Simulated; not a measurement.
Take TiSi2 (space group Cmcm, No. 63) as the base.

```
TiSi2
1.0
    1.77307    -6.78170     0.00000
    1.77307     6.78170     0.00000
    0.00000     0.00000     3.57984
Si Ti
4 2
Direct
  0.94083   0.05917   0.75000
  0.05917   0.94083   0.25000
  0.25028   0.74972   0.75000
  0.74972   0.25028   0.25000
  0.60319   0.39681   0.75000
  0.39681   0.60319   0.25000
```

Cartesian axes are those of the cell as printed.

The values are results of PBE, no spin-orbit coupling, not measurements.

For the base:

| Property | Value |
|---|---|
| Shortest interatomic distance | 2.404 Å |
| Pressure | 0.0 GPa |

The change: a pure shear with ε_yz = ε_zy = -0.0116, atoms relaxed at fixed cell.

**Question.** How does this affect the energy relative to the base?

**Answer.** The energy increases by 2.9 meV/atom.

**Question.** Predict the new shortest interatomic distance.

**Answer.** The shortest interatomic distance decreases by 0.019 Å (2.404 Å → 2.385 Å).

**Question.** What does the calculation give for the pressure after the change?

**Answer.** The pressure (mean of the normal stresses, compression positive) is nearly the same (0.0 GPa against 0.1 GPa).

Without a gap, meshes like the base's 14×14×13 leave anisotropic stresses uncertain by several tenths of a GPa, and small strain energies with them. The cells carry an imposed strain or load. Stability against distortions was not tested. The final runs are not spin-polarised.
